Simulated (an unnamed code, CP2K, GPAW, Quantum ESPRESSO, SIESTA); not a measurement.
**One structure in several programs: Zn₃In (Cmcm, 8 atoms in the cell)**

Self-consistent single point.

```yaml
crystal:
  lattice:
    - [2.56602, -6.51354, 0.00000]
    - [2.56602, 6.51354, 0.00000]
    - [0.00000, 0.00000, 4.53184]
  atoms:
    - { symbol: Zn, position: [0.88460, 0.11540, 0.25000] }
    - { symbol: Zn, position: [0.11540, 0.88460, 0.75000] }
    - { symbol: Zn, position: [0.32892, 0.18452, 0.25000] }
    - { symbol: Zn, position: [0.67108, 0.81548, 0.75000] }
    - { symbol: Zn, position: [0.18452, 0.32892, 0.75000] }
    - { symbol: Zn, position: [0.81548, 0.67108, 0.25000] }
    - { symbol: In, position: [0.70532, 0.29468, 0.75000] }
    - { symbol: In, position: [0.29468, 0.70532, 0.25000] }
```

Shared settings, as the unnamed code writes them: kpoints.mp_grid.grid = 3 3 4; scf.occupations.method = fermi_dirac; scf.occupations.width = 0.05 eV. Potentials and cutoffs stand in the table.

| code | model | pressure (GPa) | largest force (eV/Å) | cutoff |
|---|---|---|---|---|
| unnamed code | PBEsol, PAW files made with PBE | -4.13 | 0.078 | default |
| GPAW | PBEsol, GPAW PAW datasets PBEsol (made by gpaw-setup) | -4.24 | 0.087 | 850 eV |
| CP2K | PBEsol, GPW, DZVP-MOLOPT-SR-GTH basis, GTH-PBE potentials (GTH_POTENTIALS) | -3.62 | 0.094 | grid 600 Ry |
| Quantum ESPRESSO | PBEsol, PSlibrary PAW (PBE) pseudopotentials | -5.96 | 0.089 | 50 Ry |
| SIESTA | GGA PBEsol, numerical atomic orbitals TZP, PseudoDojo PBEsol standard norm-conserving potentials (rewritten from UPF to PSML) | -6.51 | 0.109 | grid 300 Ry |

Size of the force on each atom (eV/Å): Sizes of forces hide their directions.

```tsv
code	Zn1	Zn2	Zn3	Zn4	Zn5	Zn6	In7	In8
unnamed code	0.078	0.078	0.043	0.043	0.043	0.043	0.078	0.078
GPAW	0.070	0.070	0.038	0.038	0.038	0.038	0.087	0.087
CP2K	0.094	0.094	0.057	0.057	0.057	0.057	0.078	0.078
Quantum ESPRESSO	0.089	0.089	0.050	0.050	0.050	0.050	0.080	0.080
SIESTA	0.036	0.036	0.109	0.109	0.109	0.109	0.081	0.081
```

The spread over the programs that give each value: pressure within 2.89 GPa; largest force within 0.031 eV/Å.

CP2K and SIESTA use small atom-centred bases, whose incompleteness enters pressures, forces and empty levels differently from a plane-wave cutoff. The unnamed code's pressure is given at a fixed set of plane waves, as the other plane-wave codes print theirs; with its correction for the finite basis it is -4.05 GPa. In the pressure, Quantum ESPRESSO (by 1.72) and SIESTA (by 2.26) lie more than 1 GPa from the median of the plane-wave programs. Quantum ESPRESSO's pressure has no correction for its finite basis at 50 Ry, which may account for part of its distance.

The shared mesh is coarse (it stands for a supercell whose shortest vector is 15 Å), so the values are not converged in it.

The starting cell comes from a database of computed structures (which also holds hypothetical and non-ambient phases and stackings), without a prior relaxation at this level.

Left out of this page: Elk (unsound by tests on forces, stress, charge or solver warnings); FLEUR (with a known weakness of the program).

Keys are those of the unnamed code.
